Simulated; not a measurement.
## MnPd, response to strain

Start from MnPd (space group P4/mmm, No. 123; a = 2.935 Å, c = 3.346 Å; ferromagnetic; relaxed with 0.1 eV smearing). Axes: x, y, z lie along a, b, c of the conventional cell.

Strains are applied to the cell and any free atomic positions relax; under biaxial strain the out-of-plane vector relaxes too.

Computed with PBEsol, spin-orbit coupling left out.

Notes on the quantities. pressure: mean of the normal stresses, compression positive.

| variant | volume per atom | pressure | largest site moment | space group |
|---|---|---|---|---|
| base | 14.41 Å³ | 0.0 GPa | 3.84 μB | P4/mmm (No. 123) |
| biaxial strain −3.13 %, plane normal [001], relaxed out of plane | 14.19 Å³ | (withheld) | 3.78 μB | P4/mmm (No. 123) |
| biaxial strain −1.97 %, plane normal [001], relaxed out of plane | 14.28 Å³ | (withheld) | 3.81 μB | P4/mmm (No. 123) |
| biaxial strain −0.52 %, plane normal [001], relaxed out of plane | 14.38 Å³ | 0.2 GPa | 3.83 μB | P4/mmm (No. 123) |
| isotropic strain +0.36 % | 14.57 Å³ | -1.6 GPa | 3.86 μB | P4/mmm (No. 123) |
| isotropic strain +1.61 % | 15.12 Å³ | -6.6 GPa | (withheld) | P4/mmm (No. 123) |
| tensor shear ε_xy = −2.33 % | 14.40 Å³ | 0.3 GPa | 3.82 μB | Cmmm (No. 65) |

Some entries are withheld; estimate them.


- biaxial strain −3.13 %, plane normal [001], relaxed out of plane, pressure: 1.9 GPa
- biaxial strain −1.97 %, plane normal [001], relaxed out of plane, pressure: 1.1 GPa
- isotropic strain +1.61 %, largest site moment: 3.92 μB

Real MnPd is antiferromagnetic. The cell used here has a single Mn atom and can't hold that order, so all values are for a hypothetical ferromagnetic state. No phonon test of stability was made.
